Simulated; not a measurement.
A calculation on AlB2-type AlB₂ returned lattice constant a 2.992 Å, lattice parameter c 3.269 Å, cohesive energy 5.33 eV/atom.

For reference: lattice constant a 3.006 Å (measured, 300 K, not corrected to a static lattice, Al-deficient sample, Al0.89B2; as tabulated in Loa et al. (2002), arXiv:cond-mat/0206051); lattice parameter c 3.255 Å (measured, 300 K, not corrected to a static lattice, Al-deficient sample, Al0.89B2; as tabulated in Loa et al. (2002), arXiv:cond-mat/0206051).

Q: Which level of theory produced these numbers?
A. B3LYP (VWN-RPA form)
B. PBEsol
C. LDA
D. PBE0

A: D, PBE0

The others give: PBEsol 2.997 Å, 3.266 Å, 5.79 eV/atom; B3LYP (VWN-RPA form) 2.999 Å, 3.307 Å, 4.59 eV/atom; LDA 2.974 Å, 3.231 Å, 6.18 eV/atom.

Unless a cell is named, each level is at its own relaxed cell (B3LYP (VWN-RPA form) 8.59, LDA 8.25, PBE0 8.45, PBEsol 8.47 Å³/atom).

The program's density-functional and Hartree–Fock values are scalar-relativistic unless marked +SOC, with PAW data made under PBE.
